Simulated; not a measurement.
**A self-consistent single point of CaS (Fm-3m, 2 atoms in the cell) with the unnamed code**

Computed with PBE0, default PAW files made with PBE (plane waves; the unnamed code).

This input was run:

Unnamed-code input:
```yaml
crystal:
  lattice:
    - [0.000000, 2.806167, 2.806167]
    - [2.806167, 0.000000, 2.806167]
    - [2.806167, 2.806167, 0.000000]
  atoms:
    - { symbol: Ca, position: [0.000000, 0.000000, 0.000000] }
    - { symbol: S, position: [0.500000, 0.500000, 0.500000] }
basis:
  ecutwfc: 30.9 Ry
kpoints:
  mp_grid: { grid: [5, 5, 5] }
hamiltonian:
  xc: pbe0
  pseudopotentials: { kind: paw }
scf:
  occupations: { method: fermi_dirac, width: 0.0037 Ry }
output:
  forces: true
  eigenvalues: true
  stress: true
```

Output, abridged:

```
WARN output.stress: scf.convergence.dr2_threshold = 1e-7 eV (the SCF's general default) is looser than the 2e-10 eV advised for a printed stress (1e-10 eV for …
WARN output.stress: scf.exx.energy_threshold = 1e-6 eV is looser than the 2e-8 eV advised for a stress under a hybrid functional (1e-8 eV for each atom of the …
WARN dft: RAYON_NUM_THREADS=1 ignored (pool sized by the plan → 1); use --threads N
Pseudopotentials: kind: paw
Pseudopotential: Ca, paw, valence charge 10
Pseudopotential: S, paw, valence charge 6
Crystal: 2 atoms, lattice volume = 44.195 Å³
Basis set: ecut = 420.4159175005146 eV, 893 PW (Γ), exchange–correlation on 54×54×54 points (8 copies of the dense FFT grid, shifted against one another)
Bands: 12, of which v1, the nominal top of the filled ones, is band 8 counted from 1 (7 counted from 0)
Symmetry: 48 space group operations
Space group: Fm-3m (ITA 225), of the structure as read, at distance tolerance 3.5e-5 Å
k-points: 10 of 125
PAW frozen core: Ca, regenerated for the run's functional, and the local potential with it
PAW frozen core: S, regenerated for the run's functional, and the local potential with it
Initial density: superposition of atomic densities (neutral atoms: chi_scale 0, normalization atom), corrected by the library's trained network
Initial wavefunctions: pseudopotential atomic-orbital guess
Eigensolver: davidson
Functional: x = pbe(κ = 0.804, μ = 0.2195149727645171), c = pbe(β = 0.06672455060314922), warm-up for x = 0.75 pbe(κ = 0.804, μ = 0.2195149727645171) + 0.25 exact, c = pbe(β = 0.06672455060314922)
   [... inner SCF lines left out ...]
SCF 1 stopped early in 2 iterations: F = -2723.233923 eV  dr2 = 9.00e-6
Functional: x = 0.75 pbe(κ = 0.804, μ = 0.2195149727645171) + 0.25 exact, c = pbe(β = 0.06672455060314922)
Exchange kernel: α = 0.2500, full range, Wigner–Seitz truncation, v(0) = 10833.4263 eV·Å³, q-mesh 5×5×5, nearest image of the exchange supercell L = 19.84 Å, …
SCF 2 stopped early in 6 iterations: F = -2725.227322 eV  dr2 = 1.11e-6
hybrid outer 1: dexx = +8.882e-3 eV, tail = 1.53e-5 eV
Exchange kernel: α = 0.2500, full range, Wigner–Seitz truncation, v(0) = 10833.4263 eV·Å³, q-mesh 5×5×5, nearest image of the exchange supercell L = 19.84 Å, …
SCF 3 converged in 3 iterations: F = -2725.227392 eV  dr2 = 1.00e-8
hybrid outer 2: dexx = +5.483e-7 eV, tail = 2.65e-8 eV, Δε = 1.22e-3 eV (about 5.63e-5 eV left of the loop's levels)
hybrid SCF converged: 2 outer / 9 inner (+2 warm-up), last move |dexx| = 5.48e-7 eV, tail = 2.65e-8 eV
Stability not checked (fock_operator)
Free energy (F): -2725.227392 eV
Frozen-core exchange: fock
Harris-Foulkes:  -2725.227392 eV  (|F-HF|=7.00e-9)
Internal energy: -2725.227392 eV  (E = F + TS)
E sigma→0 (E₀):  -2725.227392 eV
Fermi energy:    7.498062 eV
--- Per-component energies (eV) ---
  E_band       = -161.593296
  E_kinetic    = 387.665882
  E_local      = -802.373536  (includes V_loc(G=0)·N_el)
  E_nonlocal   = 91.302605
  E_hartree    = 263.314067
  E_xc         = -182.161139
  E_vxc        = -201.728625  (∫ρ·V_xc dr)
  E_exx        = -46.905081  (= α·E_x^exact, valence–valence)
  E_paw        = -1468.166457  (= ΣΔE_a)
  E_vpaw       = -69.278011  (= ΣTr[D̂ρ^β])
  E_aug_tail   = -0.000005  (compensation charges beyond the density's cutoff)
  E_ewald      = -967.670927
  E_core_change = -0.232802  (= ΣΔE_core)
  E_smearing   = -0.000000  (= −TS)
  E_closure    = 0.000000  (closes the sum)
  Σ components = -2725.227392   (vs F -2725.227392, Δ=0.00e0)
--- Forces (eV/Å), atoms counted from 1 ---
  atom   1  Ca    -0.00000000     0.00000000    -0.00000000
  atom   2  S      0.00000000    -0.00000000    -0.00000000
  max |Σ_I F_I| component: 3.09e-30 eV/Å
--- Stress (GPa, compression-positive) ---
        2.984368      -0.000000       0.000000
        0.000000       2.984368      -0.000000
        0.000000      -0.000000       2.984368
  P = ⅓ Tr σ = 2.9844 GPa (29.844 kbar)
  The stress holds the Pulay correction. Without it, at fixed plane waves, as pw.x and ABINIT print it: P = 2.9794 GPa
--- Band table (eV; the first three rows and the last of 10) ---
  k-point 0: bands = ["-36.6788", "-16.1774", "-16.1774", "-16.1774", "-7.2870", "5.4406", "5.4406", "5.4406", "11.6144", "11.6330", "11.6330", "11.6330"]
  k-point 1: bands = ["-36.6735", "-16.2580", "-16.1821", "-16.1821", "-6.9626", "3.8939", "4.8840", "4.8840", "11.5977", "12.2812", "12.2812", "13.3875"]
  k-point 2: bands = ["-36.6650", "-16.3830", "-16.1897", "-16.1897", "-6.3765", "2.0963", "4.1958", "4.1958", "12.1383", "13.7687", "13.7687", "14.3301"]
  k-point 9: bands = ["-36.6599", "-16.3226", "-16.2674", "-16.2299", "-6.3835", "2.8166", "3.6797", "3.9333", "11.6186", "13.3011", "13.7340", "14.7875"]
```

The run converged, with 11 iterations in all over 3 SCF loops.

The starting cell comes from a database of computed structures (which also holds hypothetical and non-ambient phases and stackings), without a prior relaxation at this level. Its lattice was rescaled by a random factor within 2.5 % of one. The unnamed code's pressure includes its estimate of the finite-basis (Pulay) stress. Another mesh or the band path of this cell gives a smaller gap, so a gap taken from the levels on this 5×5×5 mesh is too large.
